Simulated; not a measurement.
Bader charge (e) of the atoms of the slab's upper half, from the top down, for a constructed model of the (100) surface of bcc Fe, ferromagnetic (in the relaxation 1 Fe–Re bonds formed), a pseudomorphic layer of Re in the host's stacking (bottom of the slab: a bare face, its two planes held).

These are PBE (plane waves to 420 eV, PAW) values and carry that method's errors.

Model: 7-atom slab, 9.2 Å thick at the start (thin: gaps and levels are the slab's own), 13x13x1 mesh, Fermi-Dirac 0.1 eV, dipole correction, 2 atoms held, the rest relaxed; symmetry of the start imposed; spin-polarised, ending with about 14.1 μB a cell; orders that need a larger cell were not tried, no spin-orbit, no U. It is one candidate, not shown to be the stable structure of the face.

Problem. The atoms and their depths (Å) are Re7 0.00, Fe6 1.46, Fe5 2.92, Fe4 4.34. Give the Bader charge (e) of each.

Solution. Re7 -0.14, Fe6 0.07, Fe5 0.07, Fe4 -0.01.
